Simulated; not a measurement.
A structure of tetragonal HfO2 with Si, 48 sites off equilibrium:

```yaml
crystal:
  lattice:
    - [7.20873, 7.20873, 0.00000]
    - [-7.20873, 7.20873, 0.00000]
    - [0.00000, 0.00000, 5.26406]
  atoms:
    - { symbol: Si, position: [0.25000, 0.50000, 0.50000] }
    - { symbol: Hf, position: [0.49702, 0.74702, 0.51122] }
    - { symbol: Hf, position: [0.25000, 0.00000, 0.50000] }
    - { symbol: Hf, position: [0.49702, 0.25298, 0.48878] }
    - { symbol: Hf, position: [0.75000, 0.50000, 0.50000] }
    - { symbol: Hf, position: [0.00299, 0.74702, 0.48878] }
    - { symbol: Hf, position: [0.75000, 0.00000, 0.50000] }
    - { symbol: Hf, position: [0.00299, 0.25298, 0.51122] }
    - { symbol: Hf, position: [0.99968, 0.50000, 0.00000] }
    - { symbol: Hf, position: [0.25000, 0.75032, 0.00000] }
    - { symbol: Hf, position: [0.00357, 0.00000, 0.00000] }
    - { symbol: Hf, position: [0.25000, 0.24968, 0.00000] }
    - { symbol: Hf, position: [0.50032, 0.50000, 0.00000] }
    - { symbol: Hf, position: [0.75000, 0.74643, 0.00000] }
    - { symbol: Hf, position: [0.49643, 0.00000, 0.00000] }
    - { symbol: Hf, position: [0.75000, 0.25357, 0.00000] }
    - { symbol: O, position: [0.14828, 0.39828, 0.33581] }
    - { symbol: O, position: [0.35172, 0.60172, 0.33581] }
    - { symbol: O, position: [0.12454, 0.88430, 0.29942] }
    - { symbol: O, position: [0.37546, 0.11570, 0.29942] }
    - { symbol: O, position: [0.63430, 0.37453, 0.29942] }
    - { symbol: O, position: [0.86570, 0.62546, 0.29942] }
    - { symbol: O, position: [0.62440, 0.87440, 0.32090] }
    - { symbol: O, position: [0.87560, 0.12560, 0.32090] }
    - { symbol: O, position: [0.10435, 0.35434, 0.83385] }
    - { symbol: O, position: [0.39566, 0.64566, 0.83385] }
    - { symbol: O, position: [0.12119, 0.86269, 0.79605] }
    - { symbol: O, position: [0.37881, 0.13731, 0.79605] }
    - { symbol: O, position: [0.61269, 0.37119, 0.79605] }
    - { symbol: O, position: [0.88731, 0.62881, 0.79605] }
    - { symbol: O, position: [0.62341, 0.87341, 0.81910] }
    - { symbol: O, position: [0.87659, 0.12659, 0.81910] }
    - { symbol: O, position: [0.10435, 0.64566, 0.16615] }
    - { symbol: O, position: [0.37881, 0.86269, 0.20395] }
    - { symbol: O, position: [0.12119, 0.13731, 0.20395] }
    - { symbol: O, position: [0.39566, 0.35434, 0.16615] }
    - { symbol: O, position: [0.61269, 0.62881, 0.20395] }
    - { symbol: O, position: [0.87659, 0.87341, 0.18090] }
    - { symbol: O, position: [0.62341, 0.12659, 0.18090] }
    - { symbol: O, position: [0.88731, 0.37119, 0.20395] }
    - { symbol: O, position: [0.14828, 0.60172, 0.66419] }
    - { symbol: O, position: [0.37546, 0.88430, 0.70058] }
    - { symbol: O, position: [0.12454, 0.11570, 0.70058] }
    - { symbol: O, position: [0.35172, 0.39828, 0.66419] }
    - { symbol: O, position: [0.63430, 0.62547, 0.70058] }
    - { symbol: O, position: [0.87560, 0.87440, 0.67910] }
    - { symbol: O, position: [0.62440, 0.12560, 0.67910] }
    - { symbol: O, position: [0.86570, 0.37454, 0.70058] }
```

All values below come from PBE (plane waves to 420 eV, PAW). Spin–orbit coupling is left out. Its k-point mesh 2×2×4, Fermi–Dirac width 0.01 eV.

What forces act on the atoms (eV/Å, in the order given), and what is the pressure?


```csv
atom,Fx,Fy,Fz
Si1,0.000,0.000,0.000
Hf2,0.000,-0.041,0.000
Hf3,0.000,0.000,0.000
Hf4,-0.041,0.000,0.000
Hf5,0.000,0.000,0.000
Hf6,0.041,0.000,0.000
Hf7,0.000,0.000,0.000
Hf8,0.000,0.041,0.000
Hf9,0.161,0.161,0.000
Hf10,0.161,-0.161,0.000
Hf11,-0.104,-0.104,0.000
Hf12,-0.161,0.161,0.000
Hf13,-0.161,-0.161,0.000
Hf14,-0.104,0.104,0.000
Hf15,0.104,0.104,0.000
Hf16,0.104,-0.104,0.000
O17,0.000,-0.036,-0.019
O18,0.000,0.036,-0.019
O19,-0.025,0.010,-0.069
O20,0.025,-0.010,-0.069
O21,0.025,0.010,-0.069
O22,-0.025,-0.010,-0.069
O23,0.000,-0.023,-0.162
O24,0.000,0.023,-0.162
O25,0.000,-0.080,-0.006
O26,0.000,0.080,-0.006
O27,-0.041,-0.009,-0.081
O28,0.041,0.009,-0.081
O29,0.041,-0.009,-0.081
O30,-0.041,0.009,-0.081
O31,0.000,-0.090,-0.101
O32,0.000,0.090,-0.101
O33,-0.080,0.000,0.006
O34,0.009,0.041,0.081
O35,-0.009,-0.041,0.081
O36,0.080,0.000,0.006
O37,-0.009,0.041,0.081
O38,0.090,0.000,0.101
O39,-0.090,0.000,0.101
O40,0.009,-0.041,0.081
O41,-0.036,0.000,0.019
O42,-0.010,0.025,0.069
O43,0.010,-0.025,0.069
O44,0.036,0.000,0.019
O45,0.010,0.025,0.069
O46,0.023,0.000,0.162
O47,-0.023,0.000,0.162
O48,-0.010,-0.025,0.069
```

Pressure: -2.16 GPa.
